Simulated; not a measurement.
# Effect of x(Cd) = 0.5, 4 atoms, P4/mmm on SnTe

Base system: SnTe in the rock salt structure (space group Fm-3m, No. 225; a = 6.370 Å).

The other end (x = 1) is CdTe in the rock salt structure (space group Fm-3m, No. 225; a model cell): 28.13 Å³/atom, gap zero; this end may not be an ambient phase.

Perturbation: a fraction x = 0.5 of the Sn sites is given to Cd, ordered in a cell of 4 atoms (symmetry P4/mmm). Only the cell's lengths could relax: symmetry holds every atom at its ideal site, which forces the mean Sn–Te and Cd–Te distances to be equal. Off-centre shifts, which could make them differ, were not tried.

Method: r2SCAN, without spin-orbit coupling. Γ-centred 11×11×8 mesh, Fermi–Dirac width 0.05 eV, for the changed cell.

```csv
quantity,base,changed,shift
volume per atom,32.30 Å³,30.03 Å³,-2.27 Å³
density,6.33 g/cm³,6.72 g/cm³,+0.39 g/cm³
band gap,0.13 eV,zero,–
mixing energy (to 0.01 eV only: unlike meshes or grids),–,0.00 eV/atom,–
deviation of the volume from the linear (Vegard-type) interpolation,–,-0.6 %,–
mean first-shell distances,–,"Sn–Te 3.108 Å (end compound 3.185 Å), Cd–Te 3.108 Å (end compound 3.041 Å)",–
```

Cost of the whole job for the changed cell (relaxation, final SCF and bands): around 6 core-minutes (rough).

Each cell is one ordered arrangement of few atoms, which overstates ordering effects compared with a random alloy. Spin-orbit coupling, missing from the scalar runs, can matter with Te. Whether these cells are dynamically stable was not tested. All final runs are without spin polarisation. This is not the structure that CdTe has at room temperature and ambient pressure. SnTe really is a narrow-gap semiconductor, though the size of its gap depends on the functional and on spin-orbit coupling. The zero gap of the mixed cell can be the functional's error.
